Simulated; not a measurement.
Cell and atoms of amorphous Si71 on silicon (001): The first 63 atoms are the crystal; the cell repeats, so the film has two interfaces. The lateral cell is the crystal's; the film's thickness and make-up were set by hand, and it can trade atoms with the crystal's faces. Levels at the Fermi energy are partly filled.

The film was packed at random, melted and quenched by ab initio MD while the crystal's atoms were held, annealed with the faces free, and all was then relaxed with DFT. The hot cell started wider than the set density and was brought back towards it in steps. It is a model cell: composition and starting density were chosen by hand. No dispersion term was used.

```
Si
1.0
   11.60360     0.00000     0.00000
    0.00000    11.60360     0.00000
    0.00000     0.00000    21.90787
Si
134
Direct
  0.00815   0.00548   0.01503
  0.00775   0.33764   0.00894
  0.00851   0.66684   0.01987
  0.33683   0.99218   0.00931
  0.33476   0.33273   0.01712
  0.33723   0.67507   0.01977
  0.67049   0.98793   0.01079
  0.67377   0.34064   0.01080
  0.67359   0.66893   0.01337
  0.00532   0.17303   0.07446
  0.00642   0.49758   0.07727
  0.00937   0.83817   0.07769
  0.34232   0.16048   0.07270
  0.33481   0.50137   0.07712
  0.33363   0.83873   0.08034
  0.67019   0.16528   0.06877
  0.67572   0.50183   0.07541
  0.67761   0.83190   0.07811
  0.17453   0.16685   0.13531
  0.17127   0.50042   0.13951
  0.17072   0.83449   0.14208
  0.50833   0.16660   0.13464
  0.50716   0.50038   0.13541
  0.50688   0.83889   0.13667
  0.83580   0.16789   0.13457
  0.83993   0.50038   0.13931
  0.84329   0.83589   0.13949
  0.17818   0.00351   0.19988
  0.17469   0.33231   0.19890
  0.16877   0.66515   0.20135
  0.51448   0.00410   0.19937
  0.50753   0.33312   0.19754
  0.50463   0.66965   0.19498
  0.84397   0.00393   0.19986
  0.83697   0.33123   0.19987
  0.83963   0.66906   0.20032
  0.01320   0.00389   0.26093
  0.00699   0.33094   0.26052
  0.00328   0.66499   0.26347
  0.34769   0.00613   0.26042
  0.34144   0.33846   0.26016
  0.34071   0.66814   0.25755
  0.67944   0.00010   0.26334
  0.67061   0.32954   0.26273
  0.66757   0.67033   0.25817
  0.02460   0.16763   0.32412
  0.98910   0.49567   0.32354
  0.01396   0.83618   0.32182
  0.35477   0.17428   0.32257
  0.33045   0.50703   0.32201
  0.34739   0.83415   0.31770
  0.68590   0.16258   0.32782
  0.65479   0.50358   0.31771
  0.67294   0.83122   0.32502
  0.19346   0.17753   0.38739
  0.15805   0.51594   0.38038
  0.18576   0.84495   0.38035
  0.51720   0.16077   0.38837
  0.49493   0.50121   0.38595
  0.50263   0.83025   0.38769
  0.86283   0.14957   0.38535
  0.81355   0.50142   0.38140
  0.84676   0.82195   0.38145
  0.17336   0.68292   0.44321
  0.32524   0.63426   0.50958
  0.53994   0.55664   0.79365
  0.05310   0.51636   0.83634
  0.44391   0.53364   0.89044
  0.85866   0.76648   0.79036
  0.64395   0.16601   0.84906
  0.94107   0.56400   0.51842
  0.82151   0.12511   0.72761
  0.86642   0.13526   0.55748
  0.02750   0.37756   0.50235
  0.16728   0.00398   0.94603
  0.85538   0.98056   0.44299
  0.30991   0.98466   0.82119
  0.87400   0.84807   0.60875
  0.98292   0.35612   0.77703
  0.68995   0.26785   0.76408
  0.47103   0.22318   0.88905
  0.05291   0.33892   0.67543
  0.96854   0.97100   0.53505
  0.73561   0.38973   0.46175
  0.14129   0.14961   0.69827
  0.83217   0.66100   0.44307
  0.15332   0.85256   0.79294
  0.29681   0.43054   0.52542
  0.54623   0.33424   0.44249
  0.89898   0.82991   0.89398
  0.84286   0.99402   0.95246
  0.88208   0.24164   0.64523
  0.50337   0.91933   0.95756
  0.03596   0.00475   0.75133
  0.84750   0.67022   0.95555
  0.49105   0.02333   0.86642
  0.71455   0.03283   0.51368
  0.86649   0.51413   0.88789
  0.51635   0.37692   0.74190
  0.49775   0.37041   0.95877
  0.66979   0.67679   0.50902
  0.73999   0.38675   0.63692
  0.19049   0.35666   0.44145
  0.81816   0.45431   0.73210
  0.37838   0.31577   0.80974
  0.86523   0.92120   0.71292
  0.83864   0.34035   0.94615
  0.46745   0.33389   0.54033
  0.26006   0.16437   0.78427
  0.22472   0.50762   0.89700
  0.82475   0.16095   0.89439
  0.96635   0.16408   0.81729
  0.44405   0.15706   0.59559
  0.75368   0.50656   0.54916
  0.54495   0.32237   0.63953
  0.74409   0.58504   0.80418
  0.24040   0.00537   0.44098
  0.10714   0.83232   0.89769
  0.53017   0.99687   0.54597
  0.23623   0.12826   0.60145
  0.00081   0.68036   0.59863
  0.17042   0.75567   0.54710
  0.45174   0.99663   0.44532
  0.50005   0.70153   0.95775
  0.17980   0.33295   0.94704
  0.99711   0.55403   0.68402
  0.87734   0.25698   0.47462
  0.04096   0.67558   0.76777
  0.49755   0.66402   0.45266
  0.14955   0.16853   0.87822
  0.17208   0.67051   0.95626
  0.68540   0.85186   0.56298
  0.15585   0.32266   0.58088
  0.17020   0.96612   0.53913
```

Calculation: PBE, scalar-relativistic without spin-orbit coupling (plane waves to 420 eV, PAW). Sampling: a 2×2×1 Γ-centred mesh; Fermi-Dirac width 0.05 eV; no spin polarisation. On the 2D mesh stress components reach 1.2 GPa and force components 0.29 eV/Å. The crystal spans z = 0.2 to 8.5 Å (c = 21.9 Å).

The simulated quench (nominally 190 K/ps over its main leg) is rapid and tends to freeze in more defects than a deposited or slowly cooled glass has. One small periodic cell is one sample of the glass; other quenches scatter about these values.

log10 of the states by slice (weights in the atoms' Voronoi cells, binned by the atoms' height, so slices without atoms are blank; states per eV and 1 Å slice, plus 0.01; Gaussian width 0.15 eV), x = z in Å, y = E - EF in eV:

```
|8877885888598777887877|
|8867885888588777887877|
|7766774788488766786867|
|6655663677377755676756|
|5534552455166545676644|
|4312220123044446776634|
|4312220233154456786644|
|5533442456366455786745|
|7756774677587665776756|
|8867885788687676776867|
|8867885788698777886877|
|9977886899698777897978|
|9978996899698777897978|
|9978996899698777897978|
|9988996999698777897988|
|9988996999698777897988|
|9988996999698877897988|
|9988997999698877887988|
|9988996999698777887988|
|9978996898698777887978|
|9978996898588777886877|
|9988996898688776786877|
|8977996898687676786877|
|8877885888587666786867|
|7766774787587666785866|
|7755664677577665775866|
|7655664677587666786866|
|7755774677577666776766|
|7756774777487666776766|
|7756775777577665775766|
|8866775777587665775866|
```
Scale: ten equal steps from -1.448 (start of '0') to 0.8537 (end of '9'), in the order '0123456789'; x runs from 0.498 to 21.4, y from -6.00 (bottom) to 1.50 (top).

The cell's highest filled and lowest empty level lie 0.1 eV apart, inside the crystal's gap, so interface or film states lie in it; no band offsets are read from this model.
